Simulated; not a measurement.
The parent structure is BeS in the zinc blende structure (space group F-43m, No. 216; a = 4.876 Å). Axes: x, y, z lie along the cube axes.

It is then changed as follows: tensile biaxial strain of 1.23 % in the plane normal to [110], as in epitaxy on a mismatched substrate; the out-of-plane cell vector and the atoms relax.

Levels (PAW, earlier PAW set): PBE (420 eV, no SOC); r2SCAN (500 eV, no SOC).

The geometry is relaxed with PBE.

| Item | Value |
|---|---|
| PBE electron mass | 0.84 mₑ along k, 0.29 mₑ across (at T) |
| PBE pressure | -1.70 GPa |
| PBE band gap | 3.09 eV |

**Question.** Predict the electron mass, pressure and band gap from r2SCAN.

**Answer.** The electron mass changes from 0.84 mₑ along k, 0.29 mₑ across (at T) to 0.79 mₑ along k, 0.29 mₑ across (at T); the pressure decreases by 0.49 GPa to -2.19 GPa; the band gap rises by 0.45 eV (3.09 eV → 3.54 eV).

A biaxial case was relaxed in a doubled cell and then solved in the primitive one. Single points use the geometry relaxed with PBE. Their cutoffs differ, which shifts pressures a little. Effective masses come from finite differences of ±0.01 Å⁻¹. Along k means along the line from Γ to the band edge. No phonon test of stability was made.
